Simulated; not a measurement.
## Effect of x(P) = 0.5, 8 atoms, Pmn2_1 on BAs

The reference is BAs in the zinc blende structure (space group F-43m, No. 216; a = 4.7839 Å).

The other end (x = 1) is BP in the zinc blende structure (space group F-43m, No. 216): 11.67 Å³/atom, gap 1.41 eV.

Modification: P replaces 50.0 % of the As, ordered in a cell of 8 atoms (starting symmetry Pmn2_1) and fully relaxed.

All numbers come from r2SCAN, spin-orbit coupling left out. Γ-centred 10×5×7 mesh, Fermi–Dirac width 0.05 eV, for the changed cell.

| quantity | base | changed | shift |
|---|---|---|---|
| volume per atom | 13.69 Å³ | 12.64 Å³ | -1.044 Å³ |
| shortest interatomic distance | 207.1 pm | 195.3 pm | -11.8 pm |
| band gap | 1.38 eV | 1.29 eV | -0.09 eV |
| gap character (in this cell's own zone, which can be folded) | – | indirect, Γ → Γ–Z (40 % along) | – |
| electron mass | 1.1 mₑ along k, 0.21 mₑ across (off the special points) | 1.2 mₑ along k, 0.22 mₑ across (off the special points) | – |
| valence-band top at Γ (three highest levels, from the VBM) | 0.00, 0.00, 0.00 eV | 0.00, -0.10, -0.11 eV | – |
| mixing energy | – | +10 meV/atom | – |
| bowing parameter b of this ordering, from Eg = [1−x] Eg[0] + x Eg[1] − b x [1−x] | – | 0.4 eV | – |
| mean first-shell distances | – | As–B 2.059 Å (end compound 2.071 Å), P–B 1.977 Å (end compound 1.964 Å) | – |

These are small ordered cells, not random alloys; other orderings at the same x differ. Masses are band curvatures over ±0.01 Å⁻¹ around the edge. Along k means along the line from Γ to the band edge. Stability against distortions was not tested. k-point labels follow each cell's own Brillouin zone.
